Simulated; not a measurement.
# (CdS)11/(MgSe)3 wurtzite (0001) superlattice on CdS (MgSe held in this type, which need not be the stable form)

A (0001) superlattice of 11 layers of CdS and 3 of MgSe (both in the wurtzite type), in-plane lattice that of CdS; the cell holds Cd11S11Mg3Se3 (MgSe held in this type, which need not be the stable form).

Method: PBE (plane waves to 420 eV, PAW). Scalar-relativistic, without spin–orbit coupling; PBE gaps are too small against experiment. Its k-point mesh 9×9×1, Fermi–Dirac width 0.01 eV.

- period: 47.98 Å
- in-plane lattice vector: 4.196 Å
- strain of bulk MgSe held on this lattice, in plane and along the normal: -1.43 %, then +1.27 %
- PBE gap of the superlattice over the mesh and listed points off it: 0.84 eV

```yaml
crystal:
  lattice:
    - [4.19629, 0.00000, 0.00000]
    - [-2.09815, 3.63410, 0.00000]
    - [0.00000, 0.00000, 47.97583]
  atoms:
    - { symbol: Cd, position: [0.33333, 0.66667, 0.00179] }
    - { symbol: S, position: [0.33333, 0.66667, 0.05520] }
    - { symbol: Cd, position: [0.66667, 0.33333, 0.07276] }
    - { symbol: S, position: [0.66667, 0.33333, 0.12635] }
    - { symbol: Cd, position: [0.33333, 0.66667, 0.14392] }
    - { symbol: S, position: [0.33333, 0.66667, 0.19750] }
    - { symbol: Cd, position: [0.66667, 0.33333, 0.21506] }
    - { symbol: S, position: [0.66667, 0.33333, 0.26865] }
    - { symbol: Cd, position: [0.33333, 0.66667, 0.28621] }
    - { symbol: S, position: [0.33333, 0.66667, 0.33980] }
    - { symbol: Cd, position: [0.66667, 0.33333, 0.35737] }
    - { symbol: S, position: [0.66667, 0.33333, 0.41097] }
    - { symbol: Cd, position: [0.33333, 0.66667, 0.42855] }
    - { symbol: S, position: [0.33333, 0.66667, 0.48215] }
    - { symbol: Cd, position: [0.66667, 0.33333, 0.49974] }
    - { symbol: S, position: [0.66667, 0.33333, 0.55335] }
    - { symbol: Cd, position: [0.33333, 0.66667, 0.57093] }
    - { symbol: S, position: [0.33333, 0.66667, 0.62454] }
    - { symbol: Cd, position: [0.66667, 0.33333, 0.64210] }
    - { symbol: S, position: [0.66667, 0.33333, 0.69571] }
    - { symbol: Cd, position: [0.33333, 0.66667, 0.71342] }
    - { symbol: S, position: [0.33333, 0.66667, 0.76696] }
    - { symbol: Mg, position: [0.66667, 0.33333, 0.78117] }
    - { symbol: Se, position: [0.66667, 0.33333, 0.83536] }
    - { symbol: Mg, position: [0.33333, 0.66667, 0.85363] }
    - { symbol: Se, position: [0.33333, 0.66667, 0.90777] }
    - { symbol: Mg, position: [0.66667, 0.33333, 0.92601] }
    - { symbol: Se, position: [0.66667, 0.33333, 0.98026] }
```
